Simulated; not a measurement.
Start from RbAu$_{5}$ (space group P6/mmm, No. 191; a = 5.767 Å, c = 4.434 Å). Axes: x lies along a and z along c of the hexagonal cell.

Now apply this change: uniaxial stress, 8 GPa compression along z, with the cell and atoms free to relax against it.

Levels (PAW): PBEsol (420 eV, no spin-orbit coupling); PBEsol+SOC (420 eV, noncollinear with spin-orbit coupling).

The geometry is relaxed with PBEsol. It collapses along z to a hypothetical structure with a = 7.888 Å and c = 2.848 Å, in which Rb atoms sit only 2.85 Å apart along z and the volume per atom has grown from 21.3 to 25.6 Å$^3$. The pressures below are for this collapsed cell, not for the starting structure.

PBEsol pressure (mean of the three normal stresses, so a third of the 8 GPa load): 2.7 GPa

With PBEsol+SOC at the same geometry, the pressure decreases by 0.94 GPa, from 2.7 GPa to 1.7 GPa.

Single points use the geometry relaxed with PBEsol. The spin-orbit shifts are approximate. Load acts through the strain it causes; cell and atoms are relaxed under it. Stability under load was not tested beyond the relaxation. Under uniaxial stress, 8 GPa compression along z the cell changed shape so far that it is another structure.
